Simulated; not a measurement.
Consider Sr vacancy in orthorhombic SrSnO3, charge state -2. The step: one Sr atom jumps into the vacancy from a nearby Sr site; the atom moves 4.07 Å along (-0.49, 0.00, 0.51) of the unit cell; the moving atom starts with neighbours O at 2.51, 2 O at 2.56, O at 2.60, 2 O at 2.78, 2 O at 2.85 Å and ends with O at 2.49, 2 O at 2.54, O at 2.64, 2 O at 2.82, 2 O at 2.88, O at 3.17 Å. A PBE band (plane-wave PAW, one k-point at (0.250, 0.250, 0.250), 80 host sites, 58 SCF runs with any check of the saddle's order, static, no finite-size correction) gives a forward barrier of 3.11 eV. The saddle point's order was not checked, and it lies on a symmetry element of the cell, where a band can be held. The charge state is imposed; whether it is stable for some Fermi level was not computed. Forms of the defect that were not tried may lie lower.

Single points at the band's start and saddle point can refine it. Rough cost of one point, in units of the band's mean SCF on the same machine:

```
Level                                                   Cost of one point
------------------------------------------------------  -----------------
PBE, a 2×2×2 k-point mesh shifted by half a step                  about 5
r2SCAN at 500 eV, one k-point at (0.250, 0.250, 0.250)            about 3
```

### Question
Which of these move the barrier by more than 0.1 eV, and how far does each move it?

### Answer
PBE, a 2×2×2 k-point mesh shifted by half a step: 0.00 eV; r2SCAN at 500 eV, one k-point at (0.250, 0.250, 0.250): +0.16 eV. Each functional is compared with PBE at the same k-points.

The program is an electronic-structure code.
